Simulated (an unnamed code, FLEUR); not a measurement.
An unnamed-code input for a self-consistent single point of GeO2 (P4_2/mnm, 6 atoms in the cell) (DFT, PBE, plane waves, PAW files):

Unnamed-code input:
```yaml
crystal:
  lattice:
    - [4.389475, 0.000000, 0.000000]
    - [0.000000, 4.389475, 0.000000]
    - [0.000000, 0.000000, 2.861552]
  atoms:
    - { symbol: Ge, position_ang: [2.194738, 2.194738, 1.430776] }
    - { symbol: Ge, position_ang: [0.000000, 0.000000, 0.000000] }
    - { symbol: O, position_ang: [3.047305, 3.047305, 0.000000] }
    - { symbol: O, position_ang: [1.342170, 1.342170, 0.000000] }
    - { symbol: O, position_ang: [3.536907, 0.852568, 1.430776] }
    - { symbol: O, position_ang: [0.852568, 3.536907, 1.430776] }
kpoints:
  mp_grid: { grid: [7, 7, 10] }
hamiltonian:
  xc: pbe
  pseudopotentials: { paw: { folder: ./paw }, kind: paw }
scf:
  occupations: { method: fermi_dirac, width: 0.05 eV }
output:
  forces: true
  eigenvalues: true
  stress: true
```

Write the same calculation as an input for FLEUR.

This is the input that was run; spellings and numerical settings could be chosen otherwise.

Input of the input generator:

```
GeO2 crystal
&input film=f /
4.3894750000 0.0000000000 0.0000000000
0.0000000000 4.3894750000 0.0000000000
0.0000000000 0.0000000000 2.8615520000
1.8897261246
1.0 1.0 1.0

6
32 0.5000000000 0.5000000000 0.5000000000
32 -0.0000000000 0.0000000000 0.0000000000
8 0.6942300000 0.6942300000 -0.0000000000
8 0.3057700000 0.3057700000 -0.0000000000
8 0.8057700000 0.1942300000 0.5000000000
8 0.1942300000 0.8057700000 0.5000000000

&comp jspins=1 /
&kpt div1=7 div2=7 div3=10 gamma=t /
&end /
```

```xml
<?xml version="1.0" encoding="UTF-8" standalone="no"?>
<fleurInput fleurInputVersion="0.39">
   <comment>
      GeO2 crystal                                                                                        
   </comment>
   <calculationSetup>
      <cutoffs Kmax="4.7" Gmax="18.8" GmaxXC="18.8" numbands="0"/>
      <scfLoop itmax="100" minDistance="0.00001" maxIterBroyd="15" imix="Anderson" alpha="0.05" precondParam="0.0" spinf="2.0"/>
      <coreElectrons ctail="T" frcor="F" kcrel="0" coretail_lmax="0"/>
      <xcFunctional name="pbe" relativisticCorrections="F"/>
      <magnetism jspins="1"/>
      <soc l_soc="F" theta="0.0" phi="0.0" spav="F"/>
      <expertModes spex="0" secvar="F"/>
      <geometryOptimization l_f="T" forcealpha="1.0" forcemix="BFGS" epsdisp="0.00001" epsforce="0.00001"/>
      <ldaU l_linMix="F" mixParam="0.05" spinf="1.0"/>
   </calculationSetup>
   <cell>
      <bzIntegration valenceElectrons="52.0" mode="hist" fermiSmearingEnergy="0.00183747">
         <kPointListSelection listName="default-1"/>
         <!-- k-points included here -->
         <xi:include xmlns:xi="http://www.w3.org/2001/XInclude" href="kpts.xml"> </xi:include>
      </bzIntegration>
      <!-- symmetry operations included here -->
      <xi:include xmlns:xi="http://www.w3.org/2001/XInclude" href="sym.xml"> </xi:include>
      <bulkLattice scale="1.0">
         <bravaisMatrix>
            <row-1>    8.2949055807785843     0.0000000000000000     0.0000000000000000</row-1>
            <row-2>    0.0000000000000000     8.2949055807785843     0.0000000000000000</row-2>
            <row-3>    0.0000000000000000     0.0000000000000000     5.4075495713013790</row-3>
         </bravaisMatrix>
      </bulkLattice>
   </cell>
   <atomSpecies>
      <species name="Germanium (Ge)" element="Ge" atomicNumber="32">
         <mtSphere radius="2.11" gridPoints="727" logIncrement="0.017"/>
         <atomicCutoffs lmax="8" lnonsphr="6"/>
         <electronConfig flipSpins="F">
            <coreConfig>(1s1/2) (2s1/2) (2p1/2) (2p3/2) (3s1/2) (3p1/2) (3p3/2)</coreConfig>
            <valenceConfig>(4s1/2) (3d3/2) (3d5/2) (4p1/2) (4p3/2)</valenceConfig>
            <stateOccupation state="(4p1/2)" spinUp="0.3333333333333" spinDown="0.3333333333333"/>
            <stateOccupation state="(4p3/2)" spinUp="0.6666666666667" spinDown="0.6666666666667"/>
         </electronConfig>
         <energyParameters s="4" p="4" d="3" f="4"/>
         <lo type="HELO" l="2" n="4" eDeriv="0"/>
      </species>
      <species name="Oxygen (O)" element="O" atomicNumber="8">
         <mtSphere radius="1.19" gridPoints="411" logIncrement="0.025"/>
         <atomicCutoffs lmax="6" lnonsphr="4"/>
         <electronConfig flipSpins="F">
            <coreConfig>(1s1/2)</coreConfig>
            <valenceConfig>(2s1/2) (2p1/2) (2p3/2)</valenceConfig>
            <stateOccupation state="(2p1/2)" spinUp="0.6666666666667" spinDown="0.6666666666667"/>
            <stateOccupation state="(2p3/2)" spinUp="1.3333333333333" spinDown="1.3333333333333"/>
         </electronConfig>
         <energyParameters s="2" p="2" d="3" f="4"/>
      </species>
   </atomSpecies>
   <atomGroups>
      <atomGroup species="Germanium (Ge)">
         <relPos label="                   1">1.000/2.000 1.000/2.000 1.000/2.000</relPos>
         <relPos label="                   2">.0000000000 .0000000000 .0000000000</relPos>
         <force calculate="T" relaxXYZ="TTT"/>
      </atomGroup>
      <atomGroup species="Oxygen (O)">
         <relPos label="                   3">-.3057700000 -.3057700000 .0000000000</relPos>
         <relPos label="                   4">.3057700000 .3057700000 .0000000000</relPos>
         <relPos label="                   5">-.1942300000 .1942300000 1.000/2.000</relPos>
         <relPos label="                   6">.1942300000 -.1942300000 1.000/2.000</relPos>
         <force calculate="T" relaxXYZ="TTT"/>
      </atomGroup>
   </atomGroups>
   <output dos="F" band="F" slice="F">
      <checks vchk="F" cdinf="F"/>
      <bandDOS minEnergy="-.5*Htr" maxEnergy="0.5*Htr" sigma="0.015" storeEVData="T"/>
      <vacuumDOS vacdos="F" integ="F" star="F" nstars="0" locx1="0.0" locy1="0.0" locx2="0.0" locy2="0.0" nstm="0" tworkf="0.0"/>
      <unfoldingBand unfoldBand="F" supercellX="1" supercellY="1" supercellZ="1"/>
      <plotting iplot="0" polar="F">
         <plot TwoD="T" vec1="  1.0  0.0  0.0" vec2="  0.0  1.0  0.0" vec3="  0.0  0.0  1.0" zero="  0.0  0.0  0.0" file="plot"/>
      </plotting>
      <chargeDensitySlicing numkpt="0" minEigenval="0.0" maxEigenval="0.0" nnne="0" pallst="F"/>
      <specialOutput eonly="F"/>
      <magneticCircularDichroism mcd="F" energyLo="-10.0" energyUp="0.0"/>
   </output>
  <!-- We include the file relax.xml here to enable relaxations (see documentation) -->
  <xi:include xmlns:xi="http://www.w3.org/2001/XInclude" href="relax.xml"> <xi:fallback/> </xi:include>
</fleurInput>
```

Basis, cutoffs, solver keys and any potentials are the target program's own. This input uses DFT, PBE, all-electron FLAPW (FLEUR), scalar-relativistic valence.

The starting cell comes from a database of computed structures (which also holds hypothetical and non-ambient phases and stackings), without a prior relaxation at this level. Its lattice was rescaled by a random factor within 2.5 % of one.
